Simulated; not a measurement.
We consider wurtzite ZnTe (metastable phase), described by PBE-D3(BJ) (plane waves, PAW).

Numerical settings: plane-wave cutoff 520 eV, 12×12×6 k mesh (along the axes of the cell as run), Fermi–Dirac smearing 0.01 eV, scalar-relativistic PAW data made under PBE.

Properties against volume:

Shape and atoms are relaxed at each volume.

```
V (Å³/atom)  P (GPa)  direct gap at Γ (eV)  c (Å)  a (Å)
-----------  -------  --------------------  -----  -----
27.047          2.19                 1.510  6.985  4.229
27.610          1.03                 1.411  7.029  4.260
28.174          0.00                 1.315  7.071  4.290
28.737         -0.92                 1.223  7.115  4.319
29.301         -1.75                 1.134  7.157  4.348
```

A straight line through the gaps at Γ against ln V gives a volume deformation potential dE_g(Γ)/d ln V of -4.7 eV: the gap at Γ widens under compression.

Note: the bulk modulus comes from volumes at which shape and atoms were relaxed.

Spin–orbit coupling is not included; with these elements it can move the gap by several tenths of an eV or more.
